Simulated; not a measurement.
Starting geometry of a relaxation of a model of amorphous Hf22O44 on bcc Mo (110), as a machine-learned potential (CHGNet) left it. It is a model cell: composition and starting density were chosen by hand.

```
Hf11Mo24O22
1.0
    9.48245     0.00000     0.00000
    0.00000     8.94014     0.00000
    0.00000     0.00000    19.76592
Mo Hf O
48 22 44
Direct
  0.01434   0.99931   0.01788
  0.17986   0.24748   0.01781
  0.02127   0.49857   0.02251
  0.18346   0.74980   0.01820
  0.34769   0.99737   0.01647
  0.51507   0.24566   0.01794
  0.35168   0.49827   0.02058
  0.51706   0.74277   0.01558
  0.67757   0.99491   0.01849
  0.84800   0.24260   0.02070
  0.68829   0.48914   0.01808
  0.84664   0.75058   0.02058
  0.18136   0.99629   0.12558
  0.01381   0.24458   0.12709
  0.18397   0.49715   0.12727
  0.01418   0.74897   0.12688
  0.51322   0.99552   0.12647
  0.34755   0.24522   0.12552
  0.51981   0.49596   0.12558
  0.35201   0.74737   0.12485
  0.84640   0.99570   0.12777
  0.68006   0.24331   0.12833
  0.84832   0.49683   0.12641
  0.68036   0.74780   0.12648
  0.01432   0.99606   0.24178
  0.18067   0.24466   0.23847
  0.01523   0.49652   0.23862
  0.18207   0.74728   0.23801
  0.34754   0.99526   0.24058
  0.51335   0.24499   0.24126
  0.35036   0.49544   0.23900
  0.51980   0.74522   0.24099
  0.67850   0.99548   0.24609
  0.84368   0.24518   0.24163
  0.68301   0.49635   0.24065
  0.84752   0.74732   0.24278
  0.18487   0.99325   0.35188
  0.01577   0.24598   0.34526
  0.18302   0.49508   0.34627
  0.02393   0.74679   0.34704
  0.50680   0.98730   0.34923
  0.34007   0.23935   0.34608
  0.51411   0.49896   0.34797
  0.34944   0.74274   0.34392
  0.84701   0.00312   0.35129
  0.66370   0.26306   0.35650
  0.85622   0.49179   0.34800
  0.69284   0.72947   0.35743
  0.09882   0.28796   0.71792
  0.69063   0.91740   0.50853
  0.55125   0.44017   0.54344
  0.04320   0.70325   0.78532
  0.91220   0.64168   0.52966
  0.55276   0.17445   0.85200
  0.84099   0.25328   0.49207
  0.18929   0.58368   0.61727
  0.83295   0.98797   0.79878
  0.81106   0.45086   0.66675
  0.31885   0.81137   0.49425
  0.93599   0.35396   0.86325
  0.55531   0.10331   0.65649
  0.21922   0.19375   0.54678
  0.43610   0.83629   0.81645
  0.15887   0.07051   0.85520
  0.67331   0.60313   0.82885
  0.50205   0.72974   0.64620
  0.22120   0.94287   0.67776
  0.27038   0.49179   0.86467
  0.47562   0.41859   0.73008
  0.88989   0.01879   0.63655
  0.87912   0.84615   0.56948
  0.60221   0.90747   0.60492
  0.35656   0.09988   0.62371
  0.79304   0.44602   0.55231
  0.98525   0.17299   0.79799
  0.09419   0.06626   0.61782
  0.74275   0.71429   0.47139
  0.17339   0.71241   0.70263
  0.03987   0.28189   0.51193
  0.98590   0.90875   0.71673
  0.69013   0.44252   0.75353
  0.59390   0.33012   0.63885
  0.82369   0.74117   0.79486
  0.38002   0.32862   0.52753
  0.43091   0.90478   0.71367
  0.52340   0.70040   0.88385
  0.17538   0.35808   0.62928
  0.84113   0.03670   0.45669
  0.30176   0.80144   0.60088
  0.16178   0.29074   0.87926
  0.75919   0.19185   0.84867
  0.68020   0.61982   0.63822
  0.97228   0.58082   0.62707
  0.02416   0.89723   0.84507
  0.62465   0.95383   0.82752
  0.13230   0.65331   0.52271
  0.26032   0.41947   0.76332
  0.51008   0.65243   0.75280
  0.05383   0.55240   0.86401
  0.36894   0.03355   0.86005
  0.21302   0.99881   0.49540
  0.74377   0.12505   0.56909
  0.25543   0.71172   0.82819
  0.49237   0.93813   0.47954
  0.90853   0.24841   0.66632
  0.39344   0.52682   0.64707
  0.73665   0.02851   0.70925
  0.50918   0.19504   0.75050
  0.47599   0.40009   0.84149
  0.47476   0.64679   0.53615
  0.63884   0.32421   0.46152
  0.96868   0.46458   0.75219
  0.77169   0.47556   0.89214
  0.21244   0.10007   0.75218
```

The numbers are results of PBE, scalar-relativistic without spin-orbit coupling (plane waves to 420 eV, PAW), not measurements. Sampling: a 2×2×1 Γ-centred mesh; Fermi-Dirac width 0.1 eV; no spin polarisation. The cell may change along c alone.

Bonds are counted up to Mo-Mo 3.04 Å, Mo-Hf 3.19 Å, Mo-O 2.42 Å, Hf-Hf 3.34 Å, Hf-O 2.76 Å, O-O 1.58 Å. Two cations that share two anions don't count as bonded, nor two that share one unless they lie closer than Mo-Mo 2.95 Å, Mo-Hf 3.10 Å, Hf-Hf 3.25 Å.

Problem. What does the relaxation do?

Solution. The energy falls by 43 meV/atom in 12 steps, and the largest force component goes from 1.70 to 0.019 eV/Å. Self-consistency was reached. The volume changes by -3.2 %, to 1622.6 Å³ (the energy change holds a step of up to some meV/atom where a fresh plane-wave basis is taken at the new cell). Stress components of up to 0.7 GPa stay. Mean coordination at one set of cut-offs (metal atoms count anions alone where O, N, F or Cl are present; crystal and film together): Mo 0.06 to 0.25, Hf 6.09 to 6.09, O 3.11 to 3.32.

Problem. How do the atoms move (Å, apart from the cell's own change and a common shift)?

Solution. 
| atom | dx | dy | dz |
|---|---|---|---|
| O79 | -0.02 | -0.11 | -0.65 |
| O111 | -0.08 | 0.49 | -0.33 |
| O99 | -0.09 | -0.07 | 0.47 |
| Mo38 | 0.18 | 0.13 | 0.36 |
| O101 | -0.01 | 0.04 | -0.40 |
| O92 | -0.26 | -0.20 | -0.23 |
| Mo5 | 0.16 | 0.11 | -0.33 |
| O100 | -0.08 | -0.10 | 0.33 |
| O88 | 0.27 | -0.18 | 0.15 |
| Mo2 | 0.11 | 0.06 | -0.30 |
| O76 | -0.14 | -0.14 | -0.26 |
| Mo41 | 0.14 | 0.03 | 0.28 |
| Mo3 | 0.15 | 0.11 | -0.25 |
| O103 | -0.10 | 0.03 | 0.28 |
| O72 | -0.26 | -0.06 | -0.14 |
| Hf52 | -0.08 | -0.12 | 0.26 |
| O71 | -0.26 | -0.13 | 0.04 |
| Mo8 | 0.14 | 0.02 | -0.26 |
| Hf60 | -0.10 | -0.09 | 0.25 |
| Hf68 | 0.04 | 0.00 | 0.27 |
| Mo46 | 0.18 | -0.20 | -0.05 |
| Mo11 | 0.17 | 0.01 | -0.21 |
| O104 | -0.07 | -0.02 | -0.26 |
| O84 | -0.04 | -0.07 | -0.26 |
| Mo37 | 0.11 | 0.10 | 0.22 |
| O94 | -0.16 | -0.04 | 0.20 |
| Mo42 | 0.20 | 0.11 | 0.11 |
| O110 | -0.15 | 0.02 | -0.21 |
| Mo43 | 0.18 | 0.00 | 0.16 |
| Hf64 | -0.11 | -0.07 | 0.21 |
| O113 | -0.15 | 0.01 | 0.18 |
| Mo39 | 0.16 | 0.08 | 0.16 |
| O112 | -0.05 | -0.01 | 0.23 |
| Mo45 | 0.13 | 0.01 | 0.20 |
| O87 | -0.20 | -0.07 | -0.10 |
| Mo48 | 0.11 | 0.20 | -0.03 |
| Hf55 | -0.13 | -0.07 | -0.17 |
| O108 | -0.22 | -0.05 | 0.06 |
| O102 | -0.19 | -0.06 | -0.10 |
| Mo4 | 0.16 | 0.07 | -0.13 |
| O90 | 0.09 | -0.02 | 0.19 |
| O75 | -0.04 | -0.02 | 0.21 |
| Mo12 | 0.18 | 0.04 | -0.11 |
| O78 | -0.15 | 0.01 | 0.14 |
| Hf67 | -0.21 | 0.00 | -0.01 |
| Mo9 | 0.17 | 0.03 | -0.11 |
| O77 | -0.10 | -0.10 | -0.14 |
| O73 | -0.17 | -0.01 | -0.10 |
| Hf59 | -0.10 | -0.12 | -0.12 |
| O82 | -0.16 | -0.11 | -0.02 |
| Mo1 | 0.13 | 0.02 | -0.14 |
| Mo33 | 0.16 | 0.02 | -0.10 |
| O89 | -0.18 | -0.07 | -0.02 |
| Hf61 | -0.17 | -0.09 | -0.01 |
| Hf54 | -0.11 | 0.01 | 0.15 |
| Hf56 | -0.18 | 0.00 | 0.07 |
| Mo34 | 0.18 | 0.02 | 0.03 |
| Mo17 | 0.17 | 0.02 | -0.08 |
| O93 | -0.17 | -0.02 | 0.07 |
| Mo14 | 0.16 | 0.06 | -0.06 |
| Mo25 | 0.16 | 0.09 | 0.02 |
| O106 | -0.13 | -0.06 | -0.11 |
| O91 | -0.10 | -0.02 | 0.15 |
| Mo26 | 0.15 | 0.03 | 0.08 |
| O96 | -0.16 | -0.06 | -0.04 |
| Mo24 | 0.16 | 0.00 | -0.06 |
| Mo47 | 0.14 | 0.08 | 0.06 |
| Hf66 | -0.17 | -0.02 | -0.02 |
| O86 | -0.03 | 0.01 | 0.17 |
| Mo36 | 0.16 | 0.06 | -0.01 |
| Mo16 | 0.16 | 0.03 | -0.05 |
| O95 | -0.12 | 0.02 | 0.12 |
| Mo23 | 0.16 | 0.03 | -0.02 |
| O74 | 0.00 | -0.15 | -0.07 |
| Mo22 | 0.15 | 0.07 | -0.01 |
| Mo13 | 0.14 | 0.07 | -0.05 |
| Hf58 | -0.13 | -0.09 | -0.02 |
| Hf69 | -0.14 | -0.07 | 0.00 |
| Mo7 | 0.15 | 0.03 | -0.03 |
| O80 | -0.09 | 0.13 | 0.02 |
| Mo29 | 0.15 | 0.06 | 0.00 |
| Mo27 | 0.14 | 0.01 | 0.07 |
| Mo40 | 0.13 | 0.04 | 0.09 |
| Mo21 | 0.15 | 0.02 | -0.01 |
| O107 | -0.15 | -0.05 | 0.01 |
| Mo20 | 0.11 | 0.09 | -0.06 |
| Mo19 | 0.13 | 0.06 | 0.03 |
| Hf53 | -0.13 | -0.05 | -0.05 |
| Hf62 | -0.07 | 0.00 | -0.13 |
| Mo6 | 0.13 | 0.05 | -0.04 |
| O85 | -0.15 | -0.01 | 0.02 |
| Mo10 | 0.13 | 0.01 | -0.05 |
| Mo32 | 0.12 | 0.07 | -0.03 |
| Mo28 | 0.12 | 0.07 | 0.03 |
| Mo30 | 0.14 | 0.02 | 0.01 |
| O83 | -0.09 | -0.03 | 0.11 |
| Mo15 | 0.13 | 0.02 | -0.05 |
| Mo18 | 0.13 | 0.02 | -0.03 |
| Hf70 | -0.12 | -0.01 | -0.05 |
| Hf49 | -0.07 | -0.01 | 0.11 |
| Hf50 | -0.04 | -0.02 | -0.12 |
| Hf57 | -0.10 | 0.00 | 0.07 |
| Mo35 | 0.11 | 0.04 | 0.03 |
| Mo31 | 0.12 | 0.03 | 0.01 |
| Hf65 | -0.10 | -0.06 | 0.01 |
| O98 | -0.11 | 0.00 | 0.04 |
| Hf51 | -0.09 | 0.07 | -0.02 |
| O81 | -0.10 | -0.04 | 0.01 |
| Mo44 | 0.10 | -0.01 | 0.01 |
| O97 | -0.10 | 0.01 | 0.01 |
| Hf63 | -0.08 | -0.01 | 0.06 |
| O114 | -0.07 | -0.03 | 0.06 |
| O109 | -0.03 | 0.05 | 0.07 |
| O105 | -0.07 | -0.03 | 0.03 |
